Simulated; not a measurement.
N on the 1x1 (111) surface of ScAl3 (cut with top plane 3 Al + Sc), one in a 1x1 cell: adsorption energies (eV for each) against ½ N2(g) (plane waves, PAW). Structures relaxed with PBE; the other functionals are single points on them, with slab and gas at the same level. No dispersion, zero-point or thermal terms. Rows are starts at which the adsorbate stayed; left out, since it moved away, changed or didn't bind there, or the run didn't converge: bridge Al-Al (span 2.9 Å); top Al; top Sc.

Host crystal: ScAl3, a metal or without a clear band gap (PBE).

Set-up: 17 atoms, 7.4 Å thick at the start under the adsorbate (thin: gaps and levels are the slab's own); mesh 6x6x1; 0.1 eV smearing; dipole correction on; 8 atoms held, the rest relaxed; each run with such symmetry as its start has; no spin, no spin-orbit, no U, no dispersion correction.

| site | PBE | RPBE | r2SCAN |
|---|---|---|---|
| hollow Al-Al-Sc over Al at depth 4.9 Å | -1.01 | ___ | -1.23 |
| hollow Al-Al-Sc over Al at depth 2.5 Å | -1.06 | ___ | -1.30 |

Fill in the missing entries.


- hollow Al-Al-Sc over Al at depth 4.9 Å, RPBE: -0.76
- hollow Al-Al-Sc over Al at depth 2.5 Å, RPBE: -0.81

RPBE moves the energies by 0.25 eV on average against PBE and puts 'hollow Al-Al-Sc over Al at depth 2.5 Å' lowest, as PBE does. r2SCAN moves the energies by -0.23 eV on average against PBE and puts 'hollow Al-Al-Sc over Al at depth 2.5 Å' lowest, as PBE does.

The program is a first-principles code.
